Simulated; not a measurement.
A stack in vacuum: Mg-slab (√3×√3) on MoSe2 (√3×√3), started at antiparallel, no shift (MoSe2 trigonal-prismatic (1H); layers strained to one cell); the local minimum reached from a spacing of 2.9 Å, and another start can end elsewhere.

The numbers are results of PBE+D3(BJ) (plane waves to 420 eV, PAW), not measurements. Spin–orbit coupling is left out; the runs are not spin-polarised. Its k-point mesh 9×9×1, Fermi–Dirac width 0.05 eV. A dipole correction is on.

Task: Predict its spacing, binding and band alignment.

Result: 
| Item | Result |
|---|---|
| gap between facing atomic planes | 2.70 Å |
| step of the vacuum level across the stack (top less bottom) | -0.55 eV |
| in-plane strain of Mg-slab against the same thin slab relaxed alone | +6.3 % |
| interaction energy of the frozen layers | -52.5 meV/Å² |
| interaction energy without the D3 term at this geometry | -18.1 meV/Å² |
| work functions of the lower and upper faces | 4.06 and 3.50 eV |
| estimate of the barrier from a rigid shift of the sheet's edges | withheld, since binding this strong or this close can mix the sheet's bands with the metal's |
| work function of the free Mg-slab face | 3.78 eV |
| electron barrier by the Schottky–Mott rule, from the layers frozen as in the stack | 0.08 eV |
